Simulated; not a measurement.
Structures of equal composition on the (111) surface of germanium: Si on one of 1 atoms of the third shell, no caps; Si on all surface atoms, no caps; Si on all atoms bonded under the surface atoms, no caps. The slabs share one bottom face, and each structure is named by its start. These are constructed structures in small cells; real faces may alloy, dewet or reconstruct in larger ones, and not all known structures of the face are among them. Slabs of eight atomic layers, the middle two held fixed, Fermi-Dirac smearing of 0.025 eV. Bottom of the slabs: built like the top, H on every dangling bond, free. Relaxed from the named starts with such symmetry as they have, on meshes of like density; energies extrapolated to zero smearing; no spin-orbit coupling, no U. Spin-polarised runs, if any, are marked in brackets, and their order is one that fits the cell; the others ran without spin.

Level of theory: PBE (plane waves to 420 eV, PAW).

Problem. Order them by energy per 1x1 cell (lowest first) at the level PBE.

Solution. Si on all atoms bonded under the surface atoms, no caps (0.000 eV [spin, 0.6 μB a cell], no gap over 0.04 eV on the mesh), Si on one of 1 atoms of the third shell, no caps (0.032 eV [spin, 0.7 μB a cell], no gap over 0.04 eV on the mesh), Si on all surface atoms, no caps (0.204 eV [spin, 0.7 μB a cell], no gap over 0.04 eV on the mesh)
